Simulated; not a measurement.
As on an anion site across 4 hosts. These are PBE, PAW (plane waves to 420 eV) values and carry that method's errors. Charged cells are image-corrected; levels hold to tenths of an eV at best (the potential alignment is doubtful in both zinc-blende hosts, where the correction for the +1 cell is as large as 0.8 eV in BN, and the strain field reaches the edge of the cell in both wurtzite hosts), so small differences between hosts mean little; spin–orbit coupling is left out, only levels at least 0.1 eV inside the gap count (those within 0.2 eV of an edge may still be shallow), and each defect is the lowest state found from one start. Only the charges +1, 0 and −1 were run, so a (+2/+1) level nearer the VBM isn't ruled out.

```
host                        site at the start    sites, k-points  gap (eV)  localised charge states  levels above the VBM (eV)
--------------------------  -----------------  -----------------  --------  -----------------------  -------------------------
zinc-blende BN                     the N site  64, 2×2×2 shifted      4.46                    +1, 0                (+1/0) 0.30
metastable zinc-blende AlN         the N site  64, 2×2×2 shifted      3.31                    +1, 0                (+1/0) 0.65
wurtzite AlN                       the N site  96, 2×2×2 shifted      4.03                    +1, 0                (+1/0) 0.55
wurtzite GaN                       the N site  96, 2×2×2 shifted      1.71                        0         none; 0 throughout
```

The (+1/0) level as a share of the gap: zinc-blende BN: 0.30 / 4.46 = 0.07; wurtzite AlN: 0.55 / 4.03 = 0.14; metastable zinc-blende AlN: 0.65 / 3.31 = 0.20. Among these charges, no level counts in wurtzite GaN.
